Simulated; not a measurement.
Start of a relaxation of MgO/Mg0.75Cd0.25O rock salt (001) superlattice on MgO (the alloy is one fixed pattern in a 16-atom cell, repeated, and so ordered):

```
CELL_PARAMETERS angstrom
      6.01552     0.00000     0.00000
      0.00000     6.01552     0.00000
      0.00000     0.00000    26.19797
ATOMIC_POSITIONS crystal
  Mg 0.00000 0.00000 0.00000
  Mg 0.00000 0.50000 0.00000
  Mg 0.50000 0.00000 0.00000
  Mg 0.50000 0.50000 0.00000
  O  0.25000 0.25000 0.00000
  O  0.25000 0.75000 0.00000
  O  0.75000 0.25000 0.00000
  O  0.75000 0.75000 0.00000
  Mg 0.25000 0.25000 0.08118
  Mg 0.25000 0.75000 0.08118
  Mg 0.75000 0.25000 0.08118
  Mg 0.75000 0.75000 0.08118
  O  0.00000 0.00000 0.08118
  O  0.00000 0.50000 0.08118
  O  0.50000 0.00000 0.08118
  O  0.50000 0.50000 0.08118
  Mg 0.00000 0.00000 0.16236
  Mg 0.00000 0.50000 0.16236
  Mg 0.50000 0.00000 0.16236
  Mg 0.50000 0.50000 0.16236
  O  0.25000 0.25000 0.16236
  O  0.25000 0.75000 0.16236
  O  0.75000 0.25000 0.16236
  O  0.75000 0.75000 0.16236
  Mg 0.25000 0.25000 0.24355
  Mg 0.25000 0.75000 0.24355
  Mg 0.75000 0.25000 0.24355
  Mg 0.75000 0.75000 0.24355
  O  0.00000 0.00000 0.24355
  O  0.00000 0.50000 0.24355
  O  0.50000 0.00000 0.24355
  O  0.50000 0.50000 0.24355
  Mg 0.00000 0.00000 0.32473
  Mg 0.00000 0.50000 0.32473
  Mg 0.50000 0.00000 0.32473
  Mg 0.50000 0.50000 0.32473
  O  0.25000 0.25000 0.32473
  O  0.25000 0.75000 0.32473
  O  0.75000 0.25000 0.32473
  O  0.75000 0.75000 0.32473
  Mg 0.25000 0.25000 0.40591
  Mg 0.25000 0.75000 0.40591
  Mg 0.75000 0.25000 0.40591
  Mg 0.75000 0.75000 0.40591
  O  0.00000 0.00000 0.40591
  O  0.00000 0.50000 0.40591
  O  0.50000 0.00000 0.40591
  O  0.50000 0.50000 0.40591
  Mg 0.00000 0.00000 0.48709
  Cd 0.00000 0.50000 0.48709
  Cd 0.50000 0.00000 0.48709
  Mg 0.50000 0.50000 0.48709
  O  0.25000 0.25000 0.48709
  O  0.25000 0.75000 0.48709
  O  0.75000 0.25000 0.48709
  O  0.75000 0.75000 0.48709
  Mg 0.25000 0.25000 0.57258
  Mg 0.25000 0.75000 0.57258
  Mg 0.75000 0.25000 0.57258
  Mg 0.75000 0.75000 0.57258
  O  0.00000 0.00000 0.57258
  O  0.00000 0.50000 0.57258
  O  0.50000 0.00000 0.57258
  O  0.50000 0.50000 0.57258
  Mg 0.00000 0.00000 0.65806
  Cd 0.00000 0.50000 0.65806
  Cd 0.50000 0.00000 0.65806
  Mg 0.50000 0.50000 0.65806
  O  0.25000 0.25000 0.65806
  O  0.25000 0.75000 0.65806
  O  0.75000 0.25000 0.65806
  O  0.75000 0.75000 0.65806
  Mg 0.25000 0.25000 0.74355
  Mg 0.25000 0.75000 0.74355
  Mg 0.75000 0.25000 0.74355
  Mg 0.75000 0.75000 0.74355
  O  0.00000 0.00000 0.74355
  O  0.00000 0.50000 0.74355
  O  0.50000 0.00000 0.74355
  O  0.50000 0.50000 0.74355
  Mg 0.00000 0.00000 0.82903
  Cd 0.00000 0.50000 0.82903
  Cd 0.50000 0.00000 0.82903
  Mg 0.50000 0.50000 0.82903
  O  0.25000 0.25000 0.82903
  O  0.25000 0.75000 0.82903
  O  0.75000 0.25000 0.82903
  O  0.75000 0.75000 0.82903
  Mg 0.25000 0.25000 0.91452
  Mg 0.25000 0.75000 0.91452
  Mg 0.75000 0.25000 0.91452
  Mg 0.75000 0.75000 0.91452
  O  0.00000 0.00000 0.91452
  O  0.00000 0.50000 0.91452
  O  0.50000 0.00000 0.91452
  O  0.50000 0.50000 0.91452
```

Computed with PBE (plane waves to 420 eV, PAW). No spin–orbit coupling. Its k-point mesh 5×5×1, Fermi–Dirac width 0.01 eV.

Held fixed: cell quantities a, b, angles; free forces relaxed under 0.025 eV/Å.

**Question.** What does it relax into, and how much energy is released?

**Answer.** The energy falls by 1.113 eV, and the end has space group P4/mmm.

```
CELL_PARAMETERS angstrom
      6.01552     0.00000     0.00000
      0.00000     6.01552     0.00000
      0.00000     0.00000    26.57849
ATOMIC_POSITIONS crystal
  Mg 0.00000 0.00000 0.99982
  Mg 0.00000 0.50000 0.00078
  Mg 0.50000 0.00000 0.00078
  Mg 0.50000 0.50000 0.99982
  O  0.25000 0.25000 0.00003
  O  0.25000 0.75000 0.00003
  O  0.75000 0.25000 0.00003
  O  0.75000 0.75000 0.00003
  Mg 0.25000 0.25000 0.08017
  Mg 0.25000 0.75000 0.08017
  Mg 0.75000 0.25000 0.08017
  Mg 0.75000 0.75000 0.08017
  O  0.00000 0.00000 0.08007
  O  0.00000 0.50000 0.08035
  O  0.50000 0.00000 0.08035
  O  0.50000 0.50000 0.08007
  Mg 0.00000 0.00000 0.16022
  Mg 0.00000 0.50000 0.16022
  Mg 0.50000 0.00000 0.16022
  Mg 0.50000 0.50000 0.16022
  O  0.25000 0.25000 0.16021
  O  0.25000 0.75000 0.16021
  O  0.75000 0.25000 0.16021
  O  0.75000 0.75000 0.16021
  Mg 0.25000 0.25000 0.24027
  Mg 0.25000 0.75000 0.24027
  Mg 0.75000 0.25000 0.24027
  Mg 0.75000 0.75000 0.24027
  O  0.00000 0.00000 0.24035
  O  0.00000 0.50000 0.24008
  O  0.50000 0.00000 0.24008
  O  0.50000 0.50000 0.24035
  Mg 0.00000 0.00000 0.32062
  Mg 0.00000 0.50000 0.31966
  Mg 0.50000 0.00000 0.31966
  Mg 0.50000 0.50000 0.32062
  O  0.25000 0.25000 0.32040
  O  0.25000 0.75000 0.32040
  O  0.75000 0.25000 0.32040
  O  0.75000 0.75000 0.32040
  Mg 0.25000 0.25000 0.40125
  Mg 0.25000 0.75000 0.40125
  Mg 0.75000 0.25000 0.40125
  Mg 0.75000 0.75000 0.40125
  O  0.00000 0.00000 0.40396
  O  0.00000 0.50000 0.39690
  O  0.50000 0.00000 0.39690
  O  0.50000 0.50000 0.40396
  Mg 0.00000 0.00000 0.48724
  Cd 0.00000 0.50000 0.48570
  Cd 0.50000 0.00000 0.48570
  Mg 0.50000 0.50000 0.48724
  O  0.25000 0.25000 0.48729
  O  0.25000 0.75000 0.48729
  O  0.75000 0.25000 0.48729
  O  0.75000 0.75000 0.48729
  Mg 0.25000 0.25000 0.57344
  Mg 0.25000 0.75000 0.57344
  Mg 0.75000 0.25000 0.57344
  Mg 0.75000 0.75000 0.57344
  O  0.00000 0.00000 0.57360
  O  0.00000 0.50000 0.57306
  O  0.50000 0.00000 0.57306
  O  0.50000 0.50000 0.57360
  Mg 0.00000 0.00000 0.66019
  Cd 0.00000 0.50000 0.66023
  Cd 0.50000 0.00000 0.66023
  Mg 0.50000 0.50000 0.66019
  O  0.25000 0.25000 0.66020
  O  0.25000 0.75000 0.66020
  O  0.75000 0.25000 0.66020
  O  0.75000 0.75000 0.66020
  Mg 0.25000 0.25000 0.74699
  Mg 0.25000 0.75000 0.74699
  Mg 0.75000 0.25000 0.74699
  Mg 0.75000 0.75000 0.74699
  O  0.00000 0.00000 0.74682
  O  0.00000 0.50000 0.74737
  O  0.50000 0.00000 0.74737
  O  0.50000 0.50000 0.74682
  Mg 0.00000 0.00000 0.83316
  Cd 0.00000 0.50000 0.83475
  Cd 0.50000 0.00000 0.83475
  Mg 0.50000 0.50000 0.83316
  O  0.25000 0.25000 0.83311
  O  0.25000 0.75000 0.83311
  O  0.75000 0.25000 0.83311
  O  0.75000 0.75000 0.83311
  Mg 0.25000 0.25000 0.91918
  Mg 0.25000 0.75000 0.91918
  Mg 0.75000 0.25000 0.91918
  Mg 0.75000 0.75000 0.91918
  O  0.00000 0.00000 0.91646
  O  0.00000 0.50000 0.92354
  O  0.50000 0.00000 0.92354
  O  0.50000 0.50000 0.91646
```
